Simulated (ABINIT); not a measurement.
Worked example: dielectric-response calculation of BeO (P6_3mc, 4 atoms in the cell) in ABINIT.

Level of theory: PBE, norm-conserving pseudopotentials (PseudoDojo nc-sr-05 PBE standard) (plane waves; ABINIT).

The input file:

```
# BeO, PseudoDojo nc-sr-05 PBE standard
pp_dirpath "./"
pseudos "Be.upf, O.upf"
acell 2.6919001244 2.6919001244 4.3668600000 Angstrom
rprim
         0.5000000000   -0.8660254038    0.0000000000
         0.5000000000    0.8660254038    0.0000000000
         0.0000000000    0.0000000000    1.0000000000
natom 4
ntypat 2
znucl 4 8
typat 1 1 2 2
xcart
         1.3459500622   -0.7770846307    2.1834300000
         1.3459500622    0.7770846307    0.0000000000
         1.3459500622   -0.7770846307    3.8341030800
         1.3459500622    0.7770846307    1.6506730800
      Angstrom
ecut 44
occopt 1
nband 10
kptopt 1
ngkpt 11 11 6
nshiftk 1
shiftk 0 0 0
istwfk *1
nstep 60
tolvrs1 1.0e-16
ndtset 3
prtwf1 1
getwfk2 1
iscf2 -3
kptopt2 2
nqpt2 1
qpt2 0 0 0
rfelfd2 2
tolwfr2 1.0e-20
prtwf2 1
getddk3 2
rfelfd3 3
getwfk3 1
kptopt3 2
nqpt3 1
qpt3 0 0 0
tolvrs3 1.0e-09
chneut 0
enunit 2
```

Output (repeated stretches shortened):

```
--- !BeginCycle
solver: {iscf: 7, nstep: 60, nline: 4, wfoptalg: 0, }
tolerances: {tolvrs: 1.00E-16, }
...

     iter   Etot(hartree)      deltaE(h)  residm     vres2
 ETOT  1  -60.994513157107    -6.099E+01 3.437E-01 2.444E+02
 ETOT  2  -61.186640701383    -1.921E-01 6.545E-04 1.285E+02
 ETOT  3  -61.228060758263    -4.142E-02 1.439E-04 4.126E+00
 ETOT  4  -61.229290653410    -1.230E-03 3.327E-06 6.655E-03
 ETOT  5  -61.229291684357    -1.031E-06 5.497E-09 1.722E-04
   [... 3 lines left out ...]
 ETOT  9  -61.229291706898     2.984E-13 3.245E-14 8.669E-11
 ETOT 10  -61.229291706899    -5.258E-13 1.709E-16 8.886E-13
 ETOT 11  -61.229291706898     2.132E-13 4.674E-19 8.450E-15
 ETOT 12  -61.229291706898     7.105E-15 1.063E-20 9.269E-17
 At SCF step   12       vres2   =  9.27E-17 < tolvrs=  1.00E-16 =>converged.

 Cartesian components of stress tensor (hartree/bohr^3)
  sigma(1 1)= -1.57579081E-04  sigma(3 2)=  0.00000000E+00
  sigma(2 2)= -1.57579081E-04  sigma(3 1)=  0.00000000E+00
  sigma(3 3)= -1.70536821E-04  sigma(2 1)=  0.00000000E+00

 ----iterations are completed or convergence reached----

 reduced coordinates (array xred) for    4 atoms
       0.666666666667      0.333333333333      0.500000000000
       0.333333333333      0.666666666667      0.000000000000
       0.666666666667      0.333333333333      0.878000000000
       0.333333333333      0.666666666667      0.378000000000
 cartesian forces (eV/Angstrom) at end:
    1      0.00000000000000     0.00000000000000     0.00437661836255
   [... lines left out ...]
 Fermi (or HOMO) energy (hartree) =   0.13380   Average Vxc (hartree)=  -0.42710
 Fermi (or HOMO) energy (eV) =   3.64093   Average Vxc (eV)= -11.62210
total_energy        : -6.12292917068983E+01
-Cartesian components of stress tensor (GPa)         [Pressure=  4.7632E+00 GPa]
 Unit cell volume ucvol=  1.8493299E+02 bohr^3
  WARNING : still subject to testing - especially symmetries.
 Unit cell volume ucvol=  1.8493299E+02 bohr^3
   [... lines left out ...]

   1    1   2    6        -0.0000000000         0.0000000000
   2    1   2    6         1.7936533151         0.0000000000
   3    1   2    6         0.0000000000         0.0000000000
   [... 9 lines left out ...]

   1    1   3    6         0.0000000000         0.0000000000
   2    1   3    6         0.0000000000         0.0000000000
   3    1   3    6         1.8545803937         0.0000000000
   [... 9 lines left out ...]

 Calculation completed.
```

The run converged in 12 iterations. 

Summary of the result:
| Quantity | Result |
|---|---|
| Free energy E − TS | -1666.13 eV |
| Highest occupied level (on the code's own zero) | 3.64 eV |
| Pressure | 4.76 GPa |
| Largest force (vector length) | 0.004 eV/Å |
| ε∞ at this k-point mesh, which may be far from converged in small-gap cells (xx, yy, zz) | 3.06, 3.06, 3.12 |
| Born charges at this mesh (mean of the diagonal, e) | Be 1.81, Be 1.81, O -1.81, O -1.81 |

The starting cell has typed, rounded lattice constants, without a prior relaxation at this level. Its lattice was rescaled by up to half a per cent. With a pressure of about 5 GPa the cell is away from its equilibrium volume at this level.

Cost on one core of a shared machine: roughly 20 min.
